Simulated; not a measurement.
Take HfN in the rock salt structure (space group Fm-3m, No. 225; a = 4.5482 Å; relaxed with 0.1 eV smearing) as the base. Axes: x, y, z lie along the cube axes.

The values are results of an electronic-structure code, PBE, PAW, cutoff 420 eV, spin-orbit coupling left out, not measurements.

A first run, uniaxial strain ε_yy = +1.82 %, gives secant values C11 ≈ 510 GPa and C12 ≈ 110 GPa from its stress. A second run applies isotropic strain +1.35 %.

Q: What does linear elasticity predict for the bulk modulus −ΔP/(ΔV/V₀) in the second run, and what does the run give?

A: Linear elasticity: (C11 + 2 C12)/3 = 240 GPa. The run gives 240 GPa; any difference comes from nonlinear terms at these strains and numerical noise.

No phonon test of stability was made. The final runs are not spin-polarised.
